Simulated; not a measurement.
A 64-atom cell of (Al,Ga)N started in the wurtzite structure, site fractions Al 0.250, Ga 0.750, short-range order +0.08 among the nearest mixed sites of the first mixed sublattice (0 is random, a negative value favours unlike neighbours), space group P1 at the end. The mixed sublattice has 32 sites.

The mixing enthalpy is taken against the end members in the wurtzite type, relaxed in the same cell and mesh.

Computed with PBE (plane waves to 420 eV, PAW). No spin–orbit coupling; PBE gaps are too small against experiment. Its k-point mesh 3×2×2, Fermi–Dirac width 0.01 eV.

```
cell     energy at zero smearing (eV)  PBE gap (eV)
-------  ----------------------------  ------------
AlN                        -29576.120         4.034
GaN                       -133373.369         1.710
AlGa3N4                   -107423.793         2.218
```

Task: Work out the mixing enthalpy per mixed site and the interaction parameter Ω of a regular solution, and the gap bowing b.

Result: With x = 24/32 of the second end member, ΔH = [-107423.793 − 8/32 × (-29576.120) − 24/32 × (-133373.369)] / 32 = 8.2 meV against the separate end members. Ω = ΔH / x(1 − x) = 44 meV. b = [8/32 × 4.034 + 24/32 × 1.710 − 2.218] / x(1 − x) = 0.39 eV, from this one cell.
